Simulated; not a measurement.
**Smallest direct gap on the k points sampled of Pb2TeSe (R-3m, No. 166, 4 atoms in the cell; start mp-1217291) at several levels of theory**

No measured value is used here.

| level (code) | value (eV) |
|---|---|
| dielectric-dependent PBEsol hybrid | 0.55 |
| HSE06 | 0.89 |
| PBE0 | 1.42 |
| r²SCAN0 | (withheld) |

Question: Complete the blanks.

Answer: 
- r²SCAN0, value (eV): 1.64

Computed values are for a static lattice. Spin–orbit coupling is included only where a level's name says +SOC; with heavier elements it mostly lowers gaps and can invert bands.  The dielectric-dependent PBEsol hybrid took an exact-exchange fraction of 0.038 (1/ε∞ as computed). Values are at the PBEsol cell. Cutoffs differ between the levels. The program's density-functional and Hartree–Fock values are scalar-relativistic unless marked +SOC, with PAW data made under PBE.

A start named mp-… is a Materials Project structure, which need not be a measured phase.
